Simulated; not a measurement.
Results of B3LYP (VWN-RPA form) (plane waves, PAW) for fluorite SrF2.

Input:

Input:
```yaml
crystal:
  lattice:
    - [-2.8998, -2.8998, 0.0]
    - [-2.8998, 0.0, -2.8998]
    - [0.0, -2.8998, -2.8998]
  atoms:
    - { symbol: Sr, position: [0.0, 0.0, 0.0] }
    - { symbol: F, position: [0.25, 0.25, 0.25] }
    - { symbol: F, position: [0.75, 0.75, 0.75] }
basis:
  ecutwfc: 460
  ecutrho_ratio: 4
  xc_grid: 2
kpoints:
  mp_grid: { grid: [8, 8, 8] }
hamiltonian:
  xc: b3lyp
  dispersion: none
  pseudopotentials: { kind: paw }
scf:
  occupations: { method: fermi_dirac, width: 0.01 }
  convergence: { dr2_threshold: 0.0000000003 }
output:
  forces: true
  stress: true
  eigenvalues: true
```

**Question.** How many irreducible k-points, plane waves at Γ does the program set up, and what pressure does the run end with?

**Answer.** 29 irreducible k-points, 1067 plane waves at Γ; P = 1.94 GPa, so the cell is compressed and would expand at this level.

From the output:

```
WARN output.stress: scf.exx.energy_threshold = 1e-6 eV is looser than the 3e-8 eV advised for a stress under a hybrid functional (1e-8 eV for each atom of the …
Crystal: 3 atoms, lattice volume = 48.768 Å³
Basis set: ecut = 460 eV, 1067 PW (Γ), exchange–correlation on 60×60×60 points (8 copies of the dense FFT grid, shifted against one another)
Bands: 16, of which v1, the nominal top of the filled ones, is band 12 counted from 1 (11 counted from 0)
Symmetry: 48 space group operations
Space group: Fm-3m (ITA 225), of the structure as read, at distance tolerance 3.7e-5 Å
k-points: 29 of 512
Functional: x = 0.1 slater + 0.9 b88, c = 0.19 vwn_rpa + 0.81 lyp, warm-up for x = 0.08 slater + 0.72 b88 + 0.2 exact, c = 0.19 vwn_rpa + 0.81 lyp
SCF iter   1: F=—  HF=-5181.782635 eV  |F-HF|=—  |Δ(HF+E_count)|=         —  Δρ=9.97e-3  dr2=2.05e-2
SCF iter   2: F=—  HF=-5181.778497 eV  |F-HF|=—  |Δ(HF+E_count)|=   4.14e-3  Δρ=4.47e-3  dr2=6.94e-3
  ...
Crystal: 3 atoms, lattice volume = 48.768 Å³
Initial density: handed on by an earlier stage of this run
Functional: x = 0.08 slater + 0.72 b88 + 0.2 exact, c = 0.19 vwn_rpa + 0.81 lyp
Crystal: 3 atoms, lattice volume = 48.768 Å³
SCF iter   3: F=—  HF=-5184.556187 eV  |F-HF|=—  |Δ(HF+E_count)|=   4.42e-8  Δρ=1.08e-5  dr2=3.23e-8
SCF iter   4: F=-5184.556187 eV  HF=-5184.556187 eV  |F-HF|=3.27e-11  |Δ(HF+E_count)|=   1.16e-8  Δρ=4.46e-7  dr2=1.86e-10
SCF 3 converged in 4 iterations: F = -5184.556187 eV  dr2 = 1.86e-10
Free energy (F): -5184.556187 eV
Internal energy: -5184.556187 eV  (E = F + TS)
E sigma→0 (E₀):  -5184.556187 eV
Fermi energy:    6.082849 eV
--- Forces (eV/Å), atoms counted from 1 ---
  atom   1  Sr     0.00000000    -0.00000000     0.00000000
  atom   2  F     -0.00000000    -0.00000000    -0.00000000
  atom   3  F     -0.00000000     0.00000000     0.00000000
--- Stress (GPa, compression-positive) ---
        1.936130       0.000000      -0.000000
        0.000000       1.936130       0.000000
       -0.000000      -0.000000       1.936130
  P = ⅓ Tr σ = 1.9361 GPa (19.361 kbar)
```

The PAW data were made under PBE.

Note: cell and atoms aren't relaxed at this level (pressure 1.9 GPa).
